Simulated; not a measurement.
**HfC: strain tensor (xx, yy, zz, yz, xz, xy) = (−0.69, −2.06, +1.08, +0.38, +0.38, +0.41) %**

Base system: HfC in the rock salt structure (space group Fm-3m, No. 225; a = 4.6514 Å; relaxed with 0.1 eV smearing). Axes: x, y, z lie along the cube axes.

It is then changed as follows: strain tensor (xx, yy, zz, yz, xz, xy) = (−0.69, −2.06, +1.08, +0.38, +0.38, +0.41) %, atoms relaxed at fixed cell.

The values are results of PBE, without spin-orbit coupling, not measurements. Γ-centred 21×21×21 mesh, Fermi–Dirac width 0.1 eV.

```csv
quantity,base,changed,shift
volume per atom,12.58 Å³,12.37 Å³,-0.21 Å³
space group,Fm-3m (No. 225),P-1 (No. 2),–
shortest interatomic distance,2.326 Å,2.278 Å,-0.048 Å
energy relative to the base (free energy F),0 meV/atom,+12 meV/atom,+12 meV/atom
pressure,0.0 GPa,4.5 GPa,+4.5 GPa
band gap,zero,zero,–
"stress (xx, yy, zz, yz, xz, xy; compression positive)",–,"(4.7, 11.1, -2.4, -1.4, -1.3, -1.5) GPa",–
```

Cost of the whole job for the changed cell (relaxation, final SCF and bands): roughly 2.3 core-minutes.

Relaxations can't break the symmetry they start with, and stability was not tested.
